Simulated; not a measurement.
## Relaxation of cell and atoms of ZrSnO3 (Pm-3m, 5 atoms in the cell) at several settings

```
CELL_PARAMETERS angstrom
      3.93230     0.00000     0.00000
      0.00000     3.93230     0.00000
      0.00000     0.00000     3.93230
ATOMIC_POSITIONS crystal
  Sn 0.00000 0.00000 0.00000
  Zr 0.50000 0.50000 0.50000
  O  0.00000 0.50000 0.50000
  O  0.50000 0.50000 0.00000
  O  0.50000 0.00000 0.50000
```

Base: PBEsol, default PAW files made with PBE. Its settings: kpoints.mp_grid.grid = 4 4 4; kpoints.mp_grid.shift = 0.5 0.5 0.5; hamiltonian.xc = pbesol; hamiltonian.pseudopotentials = {kind: paw} (the program's default PAW files); scf.occupations.method = methfessel_paxton; scf.occupations.width = 0.272 eV. Starting volume 12.16 Å³ per atom.

Each line gives the change from the base single point and the result:

- relax: default → cell and atoms: pressure 0.01 GPa; final cell a = 4.128 Å, b = 4.128 Å, c = 4.128 Å, α = 90.00°, β = 90.00°, γ = 90.00°; final volume per atom 14.07 Å³; relaxation steps 8; free energy against the base single point -177.7 meV/atom.
- relax: default → cell and atoms; relax.cell.p_target: default → 10 GPa: pressure 10.00 GPa; final cell a = 4.0567 Å, b = 4.0567 Å, c = 4.0567 Å, α = 90.00°, β = 90.00°, γ = 90.00°; final volume per atom 13.35 Å³; relaxation steps 9; free energy against the base single point -156.6 meV/atom.

The starting cell was generated: these elements placed on a structure prototype, without a prior relaxation; it need not be a known phase or ordering of this composition. Both relaxations kept the Pm-3m symmetry, which fixes every atom's position, so only the lattice constant changed. Distortions that lower the symmetry were not tried, and the cubic cell may be unstable to them. Its lattice was rescaled by a random factor within 2.5 % of one. The program's pressure includes its estimate of the finite-basis (Pulay) stress.

Left out of this page: 1 run of the series outside the window shown, repeating another row's setting, or not comparable.

Keys are those of the program.
